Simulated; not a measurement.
Worked example: self-consistent single point of a (001) slab of MgBr2 (cut from a parent of space group no. 164; 6 atoms in the cell) in the unnamed code.

Computed with LDA (PW92), default PAW files made with PBE (plane waves; the unnamed code).

```yaml
crystal:
  lattice:
    - [3.83818, 0.00000, 0.00000]
    - [-1.91909, 3.32396, 0.00000]
    - [0.00000, 0.00000, 23.34439]
  atoms:
    - { symbol: Mg, position: [0.00000, 0.00000, 0.36357] }
    - { symbol: Br, position: [0.33333, 0.66667, 0.42728] }
    - { symbol: Br, position: [0.66667, 0.33333, 0.29986] }
    - { symbol: Mg, position: [0.00000, 0.00000, 0.63643] }
    - { symbol: Br, position: [0.33333, 0.66667, 0.70014] }
    - { symbol: Br, position: [0.66667, 0.33333, 0.57272] }
```

Reference input (self-consistent single point, DFT, LDA (PW92), plane waves, default PAW files made with PBE): basis.ecutwfc = 420 eV; kpoints.mp_grid.grid = 7 7 1; hamiltonian.xc = lda; hamiltonian.pseudopotentials = {kind: paw} (the program's default PAW files); scf.occupations.method = fermi_dirac; scf.occupations.width = 0.05 eV. This run's input differs from it in these lines:

Unnamed-code input:
```diff
@@ -14,3 +14,3 @@
 basis:
-  ecutwfc: 420.0
+  ecutwfc: 630.0
 kpoints:
```

Output (repeated stretches shortened):

```
SCF iter   1: F=—  HF=-14587.584550 eV  |F-HF|=—  |Δ(HF+E_count)|=         —  Δρ=3.68e-3  dr2=1.79e-2  ethr=1.77e-3  ⟨swp⟩=14.9  Hψ=1555  notcnv=0
all-band conjugate gradients solve this SCF's bands
preconditioner: auto → Resta (q_TF=auto, 2.013 Å⁻¹)
SCF iter   2: F=—  HF=-14587.577213 eV  |F-HF|=—  |Δ(HF+E_count)|=   7.34e-3  Δρ=1.67e-3  dr2=5.97e-3  ethr=3.73e-5  ⟨swp⟩=2.1  Hψ=536  notcnv=0  defer=11
SCF iter   3: F=—  HF=-14587.575872 eV  |F-HF|=—  |Δ(HF+E_count)|=   1.34e-3  Δρ=4.38e-4  dr2=6.56e-4  ethr=1.24e-5  ⟨swp⟩=2.4  Hψ=362  notcnv=0  defer=11
SCF iter   4: F=—  HF=-14587.575718 eV  |F-HF|=—  |Δ(HF+E_count)|=   1.54e-4  Δρ=1.15e-4  dr2=3.00e-5  ethr=1.37e-6  ⟨swp⟩=2.0  Hψ=321  notcnv=0  defer=11
SCF iter   5: F=—  HF=-14587.575843 eV  |F-HF|=—  |Δ(HF+E_count)|=   1.26e-4  Δρ=1.80e-5  dr2=1.31e-6  ethr=6.24e-8  ⟨swp⟩=2.2  Hψ=338  notcnv=0  defer=11
SCF iter   6: F=-14587.575844 eV  HF=-14587.575844 eV  |F-HF|=1.24e-8  |Δ(HF+E_count)|=   3.89e-7  Δρ=3.82e-6  dr2=3.70e-8  ethr=2.08e-10  ⟨swp⟩=12.9  Hψ=1473  notcnv=0
SCF 1 converged in 6 iterations: F = -14587.575844 eV  dr2 = 3.70e-8
Free energy (F): -14587.575844 eV
Internal energy: -14587.575844 eV  (E = F + TS)
E sigma→0 (E₀):  -14587.575844 eV
Fermi energy:    -0.019289 eV
--- Forces (eV/Å), atoms counted from 1 ---
  atom   1  Mg    -0.00000000     0.00000000     0.00081877
  atom   2  Br     0.00000000     0.00000000    -0.08640047
  atom   3  Br    -0.00000000    -0.00000000     0.14440017
  atom   4  Mg     0.00000000    -0.00000000    -0.00081877
  atom   5  Br     0.00000000     0.00000000    -0.14440017
  atom   6  Br    -0.00000000    -0.00000000     0.08640047
--- Stress (GPa, compression-positive) ---
       -1.012313       0.000000      -0.000000
       -0.000000      -1.012313      -0.000000
       -0.000000      -0.000000      -0.571076
  P = ⅓ Tr σ = -0.8652 GPa (-8.652 kbar)
  The stress holds the Pulay correction. Without it, at fixed plane waves, as pw.x and ABINIT print it: P = -0.8664 GPa
```

The run converged in 6 iterations. Against the reference run the free energy falls by 1.2 meV/atom, the largest force stays at 0.144 eV/Å and the gap on the mesh stays at 4.437 eV.

The starting cell comes from a database of computed structures (which also holds hypothetical and non-ambient phases and stackings), without a prior relaxation at this level. The slab is cut from that crystal, and its faces are unrelaxed. Its lattice was rescaled by up to half a per cent. Spin polarisation is off, though cut faces can carry moments; a gap of a slab can lie between surface states.
